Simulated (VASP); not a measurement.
**GaP: energy against the displacement of an atom**

GaP (zinc blende, F-43m, 19.574 Å³/atom and stress up to 0.16 GPa in the relaxed cell, cube axes along x, y and z) under a displacement u of the P atom at (1.348, 1.348, 1.348) Å, one of 2 in the cell, and of all its periodic images, along (0, 0, 1). LDA in VASP (plane waves, PAW), 480 eV, 10×10×10 Γ-centred mesh, Gaussian smearing 0.05 eV; the cell and the other atoms are held.

Here q stands for square of the displacement and y for E less E0.

```
square of the displacement (Å²)  E less E0 (meV/cell)
-------------------------------  --------------------
0.0000                                            0.0
0.0004                                            2.1
0.0016                                            8.4
0.0049                                           25.7
0.0324                                              ?
```

Fit y of the 4 rows that show it with a straight line. Means: q 0.0017250, y 9.05. About the means, the sum of products is 0.077765 and the sum of squares of q is 1.4827e-5; the slope is their ratio. Least squares gives y = 0.00 + 5245·q. Residuals (row less fit): 0.00, 0.00, 0.01, 0.00; standard error 0.01 (degrees of freedom: 2). By symmetry the energy is the same for u and −u. Twice the slope is the force constant of this zone-centre displacement, 10.49 ± 0.01 eV/Å².

Q: Predict the withheld y at q = 0.0324 from the fit, and compare with the calculation.

A: y = 0.00 + 5245 × 0.0324 = 169.94 meV/cell. The calculation gives 168.0 meV/cell, 1.94 meV/cell below the prediction (1.2 % of the range of y in the table). The row lies outside the fitted rows, so this is an extrapolation. The scatter of the fitted rows lies at the last printed digit.

A polynomial of degree 2 through the 6 other runs of the series gives 168.0 there, so most of the miss is curvature that the fit leaves out. Rows are the converged runs of the series near zero and its far end, less any whose ions stayed unrelaxed beside relaxed ones; series whose fitted rows scatter by over a few per cent of the range, as at a crossing or softening among them, aren't shown in this form. Most that stay on the fit to the last digits aren't either.
